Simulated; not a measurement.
# TlCl, pressure series

The reference is TlCl in the CsCl type structure (space group Pm-3m, No. 221).

```xyz
2
Lattice="3.7692 0.0000 0.0000 0.0000 3.7692 0.0000 0.0000 0.0000 3.7692" Properties=species:S:1:pos:R:3 pbc="T T T"
Tl     0.0000     0.0000     0.0000
Cl     1.8846     1.8846     1.8846
```

Cell and atoms are relaxed at each pressure.

The values are results of PBEsol, no spin-orbit coupling, not measurements.

Notes on the quantities. enthalpy: H = E + PV relative to the base's energy.

| case | enthalpy | hole mass | electron mass | volume per atom |
|---|---|---|---|---|
| base | – | 0.21 mₑ along k, 0.54 mₑ across (at X) | 0.14 mₑ along k, 0.27 mₑ across (at X) | 26.77 Å³ |
| pressure −2 GPa | -0.35 eV/atom | 0.27 mₑ along k, 0.61 mₑ across (at X) | 0.17 mₑ along k, 0.29 mₑ across (at X) | 29.07 Å³ |
| pressure −1 GPa | -0.17 eV/atom | 0.23 mₑ along k, 0.57 mₑ across (at X) | 0.15 mₑ along k, 0.28 mₑ across (at X) | 27.77 Å³ |
| pressure 0.9 GPa | +0.15 eV/atom | 0.19 mₑ along k, 0.52 mₑ across (at X) | 0.13 mₑ along k, 0.26 mₑ across (at X) | 26.02 Å³ |
| pressure 2.1 GPa | +0.34 eV/atom | 0.17 mₑ along k, 0.50 mₑ across (at X) | 0.12 mₑ along k, 0.25 mₑ across (at X) | 25.21 Å³ |
| pressure 4.5 GPa | +0.71 eV/atom | 0.14 mₑ along k, 0.46 mₑ across (at X) | 0.11 mₑ along k, 0.24 mₑ across (at X) | 23.93 Å³ |
| pressure 9 GPa | +1.35 eV/atom | 0.11 mₑ along k, 0.41 mₑ across (at X) | 0.15, 0.33, 0.33 mₑ (at R) | 22.24 Å³ |
| pressure 15 GPa | +2.16 eV/atom | 0.079 mₑ along k, 0.37 mₑ across (at X) | 0.12, 0.30, 0.30 mₑ (at R) | 20.69 Å³ |
| pressure 22.5 GPa | +3.09 eV/atom | 0.054 mₑ along k, 0.32 mₑ across (at X) | 0.099, 0.27, 0.27 mₑ (at R) | 19.33 Å³ |
| pressure 30 GPa | +3.97 eV/atom | – | – | 18.32 Å³ |

A case with no gap was solved on a k-mesh chosen for an insulator, which is coarse for it. With Tl present, leaving out spin-orbit coupling can change the band edges. The levels and masses belong to the bands next to the band gap. Load acts through the strain it causes; cell and atoms are relaxed under it. Effective masses come from finite differences of ±0.01 Å⁻¹. Along k means along the line from Γ to the band edge. No phonon test of stability was made. No other phases were tried under pressure. The final runs are not spin-polarised.
